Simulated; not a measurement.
The reference is HfO2 in the fluorite structure (space group Fm-3m, No. 225; a = 5.044 Å). Axes: x, y, z lie along the cube axes.

Calculations: unnamed code, PBEsol, PAW, cutoff 420 eV, no SOC.

Now apply this change: uniaxial strain ε_zz = +2.00 %, all other strain components held at zero, atoms relaxed at fixed cell.

Question: Predict the stress tensor and what it implies for the stiffness.

Answer: Stress of the strained cell less that of the base (GPa, compression positive):
```
  -1.99    0.00    0.00
   0.00   -1.99    0.00
   0.00    0.00  -11.04
```

Then −Δσ_ii/ε with ε = 0.0200 gives secant stiffness values (nonlinear terms included at this strain): C33 ≈ 552 GPa, C13 ≈ 99 GPa and C23 ≈ 99 GPa.

As a check, the harmonic strain energy −½ V₀ Δσ:ε is 7.4 meV/atom; the computed energy rise is 7.5 meV/atom.

No phonon test of stability was made. This is not the structure that HfO2 has at room temperature and ambient pressure.
